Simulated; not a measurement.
## The (111) surface of fluorite in its 1x1 cell (cut with top plane F, bottom plane F), outermost plane spacing 0.80 Å in the ideal cut

Calculation: PBE (plane waves to 420 eV, PAW).

Model: 24-atom slab, Ca8F16, 23.9 Å thick at the start, 8x8x1 mesh, Fermi-Dirac 0.025 eV, dipole correction, all atoms relaxed; held to the start's symmetry, so lower structures may exist; no spin, no spin-orbit, no U.

surface energy (mean of both faces): 0.37 J/m²
surface energy before relaxation: 0.37 J/m²
ionisation potential (bulk valence edge below the top vacuum level): 8.17 eV
electron affinity (the ionisation potential less the bulk band gap): 1.03 eV
gap of the slab on its k-mesh: 6.70 eV
highest filled level below the top vacuum level: 8.07 eV
energy released by relaxation: 0.003 eV
cost: around 80 core-seconds (rough)
